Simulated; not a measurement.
A user runs the unnamed code on Cl (Cmce, 4 atoms in the cell) and asks whether the run is sound. The aim is a self-consistent single point with DFT, PBE, plane waves, PAW files.

Cell that was meant: a = 3.7740 Å, b = 3.7740 Å, c = 8.1163 Å, α = 90.00°, β = 90.00°, γ = 108.65°.

Part of the input:

Unnamed-code input:
```yaml
    - [2.201024, 3.065712, 0.000000]
    - [0.000000, 0.000000, 8.116276]
  atoms:
    - { symbol: Cl, position: [3.860596, 0.000000, 7.280300] }
    - { symbol: Cl, position: [2.742476, 0.000000, 3.222162] }
    - { symbol: Cl, position: [1.659572, 0.000000, 4.894114] }
    - { symbol: Cl, position: [0.541452, 0.000000, 0.835976] }
basis:
  ecutwfc: 420.0 eV
kpoints:
```

Output, abridged:

```
WARN dft: RAYON_NUM_THREADS=1 ignored (pool sized by the plan → 1); use --threads N
Pseudopotentials: kind: paw
   [... lines left out ...]
Bands: 18, of which v1, the nominal top of the filled ones, is band 14 counted from 1 (13 counted from 0)
Symmetry: 2 space group operations
Space group: P-1 (ITA 2), of the structure as read, at distance tolerance 4.8e-5 Å
k-points: 132 of 256
Initial density: superposition of atomic densities (chi_scale 0.1, normalization cell)
Initial wavefunctions: pseudopotential atomic-orbital guess
Eigensolver: davidson
Functional: x = pbe(κ = 0.804, μ = 0.2195149727645171), c = pbe(β = 0.06672455060314922)
SCF iter   1: F=—  HF=-3661.897016 eV  |F-HF|=—  |Δ(HF+E_count)|=         —  Δρ=3.51e-1  dr2=9.98e1  ethr=3.10e-3  ⟨swp⟩=12.6  Hψ=23566  notcnv=0
all-band conjugate gradients solve this SCF's bands
preconditioner: auto → Resta (q_TF=auto, 2.174 Å⁻¹)
SCF iter   2: F=—  HF=-3639.808167 eV  |F-HF|=—  |Δ(HF+E_count)|=    2.21e1  Δρ=1.14e-1  dr2=1.08e1  ethr=3.10e-3  ⟨swp⟩=4.2  Hψ=8862  notcnv=0
   [... lines left out ...]
SCF iter  10: F=—  HF=-3637.616793 eV  |F-HF|=—  |Δ(HF+E_count)|=   4.50e-5  Δρ=4.78e-5  dr2=1.91e-6  ethr=5.35e-8  ⟨swp⟩=2.6  Hψ=4128  notcnv=0
SCF iter  11: F=—  HF=-3637.616795 eV  |F-HF|=—  |Δ(HF+E_count)|=   2.57e-6  Δρ=1.59e-5  dr2=3.34e-7  ethr=6.82e-9  ⟨swp⟩=2.6  Hψ=4001  notcnv=0
SCF iter  12: F=-3637.616796 eV  HF=-3637.616796 eV  |F-HF|=3.07e-8  |Δ(HF+E_count)|=   3.48e-7  Δρ=7.69e-6  dr2=7.11e-8  ethr=3.57e-10  ⟨swp⟩=8.6  Hψ=15695  notcnv=0
SCF 1 converged in 12 iterations: F = -3637.616796 eV  dr2 = 7.11e-8
Free energy (F): -3637.616796 eV
Internal energy: -3637.610121 eV  (E = F + TS)
E sigma→0 (E₀):  -3637.613458 eV
Entropy (-TS):   -0.006674 eV (-1.669 meV/atom)
Fermi energy:    3.399494 eV
--- Forces (eV/Å), atoms counted from 1 ---
  atom   1  Cl   516.57660200  -719.85523736   936.62053353
  atom   2  Cl  -516.86267247   720.28877676  -937.97019789
  atom   3  Cl   516.86267247  -720.28877676   937.97019789
  atom   4  Cl  -516.57660200   719.85523736  -936.62053353
--- Stress (GPa, compression-positive) ---
      389.796635    -546.824055     712.004465
     -546.824194     758.233398    -992.048950
      712.004594    -992.048990    1287.399359
  P = ⅓ Tr σ = 811.8098 GPa (8118.098 kbar)
  The stress holds the Pulay correction. Without it, at fixed plane waves, as pw.x and ABINIT print it: P = 809.3957 GPa
```

### Question
Can these results be used? Check the input.

### Answer
The run is not sound. The fault is fractional and Cartesian coordinates mixed up. Numbers meant as fractions of the cell vectors were read as lengths, or the reverse, so the atoms sit in the wrong places. To fix it, make label and numbers agree, by changing either. The run converged in 12 iterations without an error; against the sound input the free energy rises by 170 eV/atom, the pressure goes from 2.05 to 811.8 GPa, the largest force goes from 0.495 to 1291 eV/Å and no clean gap remains on the mesh (levels overlap or are partly filled), against 2.58 eV before.

An input that runs soundly differs in these lines (not the only fix; some lines may just follow from the change or write a value another way):
```diff
-    - { symbol: Cl, position: [3.860596, 0.000000, 7.280300] }
-    - { symbol: Cl, position: [2.742476, 0.000000, 3.222162] }
-    - { symbol: Cl, position: [1.659572, 0.000000, 4.894114] }
-    - { symbol: Cl, position: [0.541452, 0.000000, 0.835976] }
+    - { symbol: Cl, position_ang: [3.860596, -0.000000, 7.280300] }
+    - { symbol: Cl, position_ang: [2.742476, -0.000000, 3.222162] }
+    - { symbol: Cl, position_ang: [1.659572, 0.000000, 4.894114] }
+    - { symbol: Cl, position_ang: [0.541452, -0.000000, 0.835976] }
```

With that input, the run converged in 7 iterations: free energy E − TS (on the zero of these files) -4317.8630 eV; top of the valence band (on the code's own zero) 0.95 eV; gap on the k-point mesh 2.58 eV; pressure 2.05 GPa; largest force (vector length) 0.495 eV/Å (DFT, PBE, plane waves, PAW files).

On the sound input: the starting cell has typed, rounded lattice constants, without a prior relaxation at this level. Its lattice was rescaled by a random factor within 2.5 % of one. The unnamed code's pressure includes its estimate of the finite-basis (Pulay) stress.
